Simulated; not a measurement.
HgF (I4/mmm, No. 139; structure not from a measured cell): band gap by level of theory

No measured value is used here.

```tsv
level (code)	value (eV)	cell (Å³/atom)
LDA	1.31	17.02
PBEsol	1.69	18.41
r²SCAN	1.86	18.49
r²SCAN-D4	1.74	18.16
r²SCAN+rVV10	1.55	17.77
HSE06	2.92	19.98
PBE0	2.96	18.49
```

Computed values are for a static lattice. Levels without +SOC have no spin–orbit coupling; where heavier elements are present it shifts gaps, mostly down, and can invert bands.  LDA, PBEsol, r²SCAN, r²SCAN-D4, r²SCAN+rVV10, HSE06, PBE0: the gap is read on the k mesh or supercell of the run alone and can be too large. LDA, PBEsol, r²SCAN, r²SCAN-D4, r²SCAN+rVV10, HSE06: the relaxation could not lower the start's symmetry, so the cell can be a saddle point above a distorted one. Values are at the level's own relaxed cell; PBE0 at the r²SCAN cell. K meshes differ between the levels. The program's density-functional and Hartree–Fock values are scalar-relativistic unless marked +SOC, with PAW data made under PBE.

The program is a code for electronic structure.
